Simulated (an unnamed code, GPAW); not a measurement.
A GPAW input for a self-consistent single point of MnSiNi (P6_3/mmc, 6 atoms in the cell) (DFT LDA (Perdew-Wang 92), plane waves, GPAW PAW datasets LDA (gpaw-data 1.0.1)):

```python
from ase import Atoms
from ase.units import GPa
from gpaw import GPAW, PW

atoms = Atoms(['Mn', 'Mn', 'Si', 'Si', 'Ni', 'Ni'],
              cell=[[4.056410, 0.000000, 0.000000],
                    [-2.028205, 3.512954, 0.000000],
                    [0.000000, 0.000000, 4.844220]],
              positions=[[2.028207, 1.170983, 3.633165],
                         [-0.000002, 2.341971, 1.211055],
                         [-0.000002, 2.341971, 3.633165],
                         [2.028207, 1.170983, 1.211055],
                         [0.000000, 0.000000, 2.422110],
                         [0.000000, 0.000000, 0.000000]],
              pbc=True)

atoms.set_initial_magnetic_moments([4.0, 4.0, 0.0, 0.0, 0.0, 0.0])

calc = GPAW(spinpol=True,
            mode=PW(850),
            xc='LDA',
            kpts={'size': (6, 6, 5), 'gamma': True},
            occupations={'name': 'methfessel-paxton', 'width': 0.136, 'order': 0},
            nbands=-10,
            symmetry={'symmorphic': False, 'tolerance': 0.0005},
            maxiter=150,
            txt='-')

atoms.calc = calc

energy = atoms.get_potential_energy()
print('Energy (eV):', round(energy, 6))
forces = atoms.get_forces()
print('Forces (eV/Ang):')
print(forces.round(5))
stress = atoms.get_stress()
print('Stress (GPa, Voigt):', (stress / GPa).round(4))
```

Translate this input to the unnamed code.

This is the input that was run; spellings and numerical settings could be chosen otherwise.

Unnamed-code input:
```yaml
crystal:
  lattice:
    - [4.056410, 0.000000, 0.000000]
    - [-2.028205, 3.512954, 0.000000]
    - [0.000000, 0.000000, 4.844220]
  atoms:
    - { symbol: Mn, position_ang: [2.028207, 1.170983, 3.633165], spin: 4.0 }
    - { symbol: Mn, position_ang: [-0.000002, 2.341971, 1.211055], spin: 4.0 }
    - { symbol: Si, position_ang: [-0.000002, 2.341971, 3.633165] }
    - { symbol: Si, position_ang: [2.028207, 1.170983, 1.211055] }
    - { symbol: Ni, position_ang: [0.000000, 0.000000, 2.422110] }
    - { symbol: Ni, position_ang: [0.000000, 0.000000, 0.000000] }
basis:
  ecutwfc: 420.0
kpoints:
  mp_grid: { grid: [6, 6, 5] }
hamiltonian:
  xc: lda
  pseudopotentials: { paw: { folder: ./paw }, kind: paw }
magnetization:
  spin_polarized: true
scf:
  occupations: { method: gaussian, width: 0.136 }
output:
  forces: true
  eigenvalues: true
  stress: true
```

Basis, cutoffs, solver keys and any potentials are the target program's own. This input uses DFT, LDA (PW92), plane waves, PAW files made with PBE. LDA parametrisations can differ slightly between programs. Both were run: pressure -12.92 GPa in GPAW and -14.10 in the unnamed code; size of the net moment 0.61 μB/atom in GPAW and 0.63 in the unnamed code. The unnamed code's pressure is the one without its finite-basis correction.

On the unnamed code: the starting cell comes from a database of computed structures (which also holds hypothetical and non-ambient phases and stackings), without a prior relaxation at this level. The magnetic order is the one reached from the typed start; others were not searched systematically. With a pressure of about -14 GPa the cell is away from its equilibrium volume at this level.

On GPAW: the starting cell comes from a database of computed structures (which also holds hypothetical and non-ambient phases and stackings), without a prior relaxation at this level. The magnetic order is the one reached from the typed start; others were not searched systematically. With a pressure of about -13 GPa the cell is away from its equilibrium volume at this level.
